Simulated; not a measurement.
Base system: CdS in the zinc blende structure (space group F-43m, No. 216; a = 5.927 Å). Axes: x, y, z lie along the cube axes.

Computed with an electronic-structure code, PBE, PAW, cutoff 420 eV, no spin-orbit coupling.

Strains are applied to the cell and any free atomic positions relax.

One change was made to it. Results:

| quantity | base | after |
|---|---|---|
| band gap | 1.04 eV | 0.99 eV |
| gap character | direct at Γ | direct at Γ |
| valence-band top at Γ (three highest levels, from the VBM) | 0.00, 0.00, 0.00 eV | 0.00, 0.00, -0.04 eV |

Q: Name the change that was made.
(A) uniaxial strain ε_zz = −1.00 %
(B) uniaxial strain ε_zz = +3.00 %
(C) uniaxial strain ε_zz = −1.50 %
(D) uniaxial strain ε_zz = +1.50 %
(E) uniaxial strain ε_zz = −3.00 %

A: D, uniaxial strain ε_zz = +1.50 %. For comparison, the band gap in the other runs: uniaxial strain ε_zz = +3.00 % gives 0.94 eV; uniaxial strain ε_zz = −1.00 % gives 1.04 eV; uniaxial strain ε_zz = −1.50 % gives 1.05 eV; uniaxial strain ε_zz = −3.00 % gives 1.05 eV.

Whether these cells are dynamically stable was not tested. k-point labels follow each cell's own Brillouin zone.
